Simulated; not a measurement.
# Step by step: reaction energy

This concerns the reaction energy. Reaction: SiC (3C, zinc blende) + Ta (bcc) → TaC (rock salt) + Si (diamond). A negative value means that the right-hand side lies lower.

TaC (rock salt, Fm-3m), 2 atoms in the cell. Conventional cell: a = 4.4758 Å, b = 4.4758 Å, c = 4.4758 Å, α = 90.00°, β = 90.00°, γ = 90.00°.

SiC (3C, zinc blende, F-43m), 2 atoms in the cell. Conventional cell: a = b = c = 4.3797 Å, α = β = γ = 90.00°.

Setting: static, neutral cells (PAW) whose structures rest at the PBE level. The program runs with its PAW set soft_1. A dispersion term (D3(BJ), or D4 for r2SCAN) was computed beside these levels and is taken off wherever the name lacks it. The runs are scalar-relativistic, without spin-orbit coupling.

Total energies of the cells in eV, at zero smearing width. They compare only within one column; the weights balance every element.

| cell | atoms | weight | PBE |
|---|---|---|---|
| TaC (rock salt) | 2 | +2 | -10185.36912 |
| Si (diamond) | 2 | +1 | -1271.62301 |
| SiC (3C, zinc blende) | 2 | −2 | -887.16296 |
| Ta (bcc) | 1 | −2 | -9933.23296 |

PBE: 2 × (-10185.36912) + (-1271.62301) − 2 × (-887.16296) − 2 × (-9933.23296) = -1.569 eV; dividing by 2 gives -0.78 eV.

What follows from the PBE value: Per mole of the reaction as written, -0.785 eV × 96.485 = -75.7 kJ.
